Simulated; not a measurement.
```
CELL_PARAMETERS angstrom
      4.06417     0.00000     0.00000
      0.00000     4.06417     0.00000
      0.00000     0.00000    35.72635
ATOMIC_POSITIONS crystal
  Ga 0.00000 0.00000 0.00109
  P  0.50000 0.00000 0.03818
  Ga 0.50000 0.50000 0.07525
  P  0.00000 0.50000 0.11232
  Ga 0.00000 0.00000 0.14942
  P  0.50000 0.00000 0.18617
  In 0.50000 0.50000 0.22967
  P  0.00000 0.50000 0.27282
  In 0.00000 0.00000 0.31603
  P  0.50000 0.00000 0.35923
  In 0.50000 0.50000 0.40244
  P  0.00000 0.50000 0.44564
  In 0.00000 0.00000 0.48884
  P  0.50000 0.00000 0.53205
  In 0.50000 0.50000 0.57525
  P  0.00000 0.50000 0.61845
  In 0.00000 0.00000 0.66166
  P  0.50000 0.00000 0.70486
  In 0.50000 0.50000 0.74807
  P  0.00000 0.50000 0.79127
  In 0.00000 0.00000 0.83448
  P  0.50000 0.00000 0.87768
  In 0.50000 0.50000 0.92084
  P  0.00000 0.50000 0.96433
```

These are PBE (plane waves to 420 eV, PAW) values and carry that method's errors. No spin–orbit coupling; PBE gaps are too small against experiment. Its k-point mesh 6×6×1, Fermi–Dirac width 0.01 eV.

Task: This cell holds two materials in layers. Name them, and give its gap.

Result: A (001) superlattice of 3 double layers of GaP and 9 of InP (both in the zinc blende type), in-plane lattice that of GaAs; the cell holds Ga3P12In9.
- strain of bulk GaP held on this lattice, in plane and along the normal = +4.38 %, then -3.78 %
- strain of bulk InP held on this lattice, in plane and along the normal = -3.55 %, then +3.66 %
- PBE gap of the superlattice over the mesh and listed points off it = 0.61 eV
